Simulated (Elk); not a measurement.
**A short convergence ladder for GaSb (R3m, 2 atoms in the cell)**

```xyz
2
Lattice="0.0000 3.0652 3.0652 3.0652 0.0000 3.0652 3.0652 3.0652 0.0000" Properties=species:S:1:pos:R:3 pbc="T T T"
Ga     0.0289     0.0289     0.0289
Sb     1.5326     1.5326     1.5326
```

Base method: PBEsol, all-electron FP-LAPW, Elk's shipped species files, APW+lo basis with extra local orbitals in Elk.

Base settings: xctype = 22; rgkmax = 7.5; stype = 3; swidth = 0.000734986 Ha; ngridk = 3 3 3; gmaxvr = 14 1/bohr; nxlo = 2; lorbcnd = true; rmtscf = 0.92; lmaxi = 2.

**The k-point mesh**

The second cell is the first with its lattice scaled by 0.98.

Only quantities that move along the ladder and can be compared are tabulated.

```csv
ngridk,free energy less the last step's (meV/atom),energy of the compressed cell less the first (meV/atom)
2 2 2,1187.54,99.12
3 3 3,293.90,34.50
4 4 4,101.55,11.56
8 8 8,0.00,11.98
```

Coarsest ngridk that holds the energy of the compressed cell less the first within 1 meV/atom of the last step, with all finer ones: 4 4 4; the step before is off by 23 meV/atom.

Coarsest ngridk that holds the free energy within 5 meV/atom: not settled: the last two steps still differ by 100 meV/atom, over half the tolerance, so the ladder does not show it.

On the base run: the starting cell has typed, rounded lattice constants, without a prior relaxation at this level. Its lattice was rescaled by up to half a per cent. One atom was moved a little off its site on purpose. Values depend on the basis (sphere radii, cutoffs, local orbitals), which need not be converged. The run gives no clean gap (levels at the Fermi energy touch, overlap or are partly filled at this smearing), which alone does not show that the compound is a metal. Without a gap this mesh is coarse (it stands for a supercell whose shortest vector is 13 Å).
